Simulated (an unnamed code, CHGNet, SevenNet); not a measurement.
**YSi2 (P6/mmm, No. 191, 3 atoms in the cell; start COD 4344493): equilibrium lattice constant a by level of theory**

No measured value is used here. The cell is an idealised AlB2-type structure with every silicon site filled. Real hexagonal yttrium disilicide has silicon vacancies, so its lattice constants can differ clearly from these.

```
level (code)     value (Å)
---------------  ---------
CHGNet 0.3.0         4.085
CHGNet-r²SCAN        4.016
SevenNet-l3i5        4.105
LDA (unnamed code)             …
PBE (unnamed code)             …
PBEsol (unnamed code)      4.065
r²SCAN (unnamed code)      4.067
```

### Question
What belongs in the gaps?

### Answer

- LDA (unnamed code), value (Å): 4.032
- PBE (unnamed code), value (Å): 4.102

The crystal itself was run without spin with LDA, PBE, PBEsol, r²SCAN; a magnetic state was not tried in these runs. CHGNet 0.3.0, CHGNet-r²SCAN, SevenNet-l3i5, LDA, PBE, PBEsol, r²SCAN: the relaxation could not lower the start's symmetry, so the cell can be a saddle point above a distorted one. Cutoffs differ between the levels. The unnamed code's density-functional and Hartree–Fock values are scalar-relativistic unless marked +SOC, with PAW data made under PBE.

Machine-learned potentials (CHGNet 0.3.0, CHGNet-r²SCAN, SevenNet-l3i5) are trained on DFT data: a solid inside that data is no test of them.
